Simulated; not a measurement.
A one-dimensional CS body, 4 atoms a period, off equilibrium:

```yaml
crystal:
  lattice:
    - [14.50000, 0.00000, 0.00000]
    - [0.00000, 11.00000, 0.00000]
    - [0.00000, 0.00000, 3.10798]
  atoms:
    - { symbol: C, position: [0.54655, 0.50000, 0.00000] }
    - { symbol: C, position: [0.45345, 0.50000, 0.00000] }
    - { symbol: S, position: [0.60354, 0.50000, 0.50000] }
    - { symbol: S, position: [0.39646, 0.50000, 0.50000] }
```

All values below come from PBE (plane waves to 420 eV, PAW). Mesh 1×1×98. No spin polarisation. It repeats along c; a and b span vacuum. A hypothetical model. Fermi–Dirac width 0.02 eV.

Q: What forces act on the atoms (eV/Å, in the order given)?

A: 
```json
[
 {"atom": "C1", "Fx": "-0.573", "Fy": "0.000", "Fz": "0.000"},
 {"atom": "C2", "Fx": "0.573", "Fy": "0.000", "Fz": "0.000"},
 {"atom": "S3", "Fx": "2.423", "Fy": "0.000", "Fz": "0.000"},
 {"atom": "S4", "Fx": "-2.423", "Fy": "0.000", "Fz": "0.000"}
]
```
